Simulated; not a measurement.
Start from Cs2AgBiBr6 (space group Fm-3m, No. 225).

```yaml
crystal:
  lattice:
    - [0.00000, 5.73955, 5.73955]
    - [5.73955, 0.00000, 5.73955]
    - [5.73955, 5.73955, 0.00000]
  atoms:
    - { symbol: Bi, position: [0.00000, 0.00000, 0.00000] }
    - { symbol: Ag, position: [0.50000, 0.50000, 0.50000] }
    - { symbol: Cs, position: [0.25000, 0.25000, 0.25000] }
    - { symbol: Cs, position: [0.75000, 0.75000, 0.75000] }
    - { symbol: Br, position: [0.25134, 0.74866, 0.25134] }
    - { symbol: Br, position: [0.25134, 0.74866, 0.74866] }
    - { symbol: Br, position: [0.74866, 0.25134, 0.74866] }
    - { symbol: Br, position: [0.74866, 0.25134, 0.25134] }
    - { symbol: Br, position: [0.25134, 0.25134, 0.74866] }
    - { symbol: Br, position: [0.74866, 0.74866, 0.25134] }
```

Cartesian axes are those of the cell as printed.

The values are results of PBE (plane waves to 420 eV, PAW, no spin-orbit coupling), not measurements.

Before the change:

| Quantity | Value |
|---|---|
| Hole mass | 0.21 mₑ along k, 0.82 mₑ across (at X) |

Perturbation: the cell is compressed by 3.00 % along z with no lateral relaxation; the atoms relax in the strained cell.

Question: Predict the new stress.

Answer: The stress (xx, yy, zz, yz, xz, xy; compression positive) comes out as (0.49, 0.49, 1.22, 0.00, 0.00, 0.00) GPa.

Question: Estimate the effect on the hole mass.

Answer: The hole mass goes from 0.21 mₑ along k, 0.82 mₑ across (at X) to 0.19 mₑ along k, 0.61 mₑ across (at X).

Spin-orbit coupling, missing from the scalar runs, can matter with Bi. The levels and masses belong to the bands next to the band gap. Masses are band curvatures over ±0.01 Å⁻¹ around the edge. Along k means along the line from Γ to the band edge. Stability against distortions was not tested.

The program is a quantum-chemistry and plane-wave code.
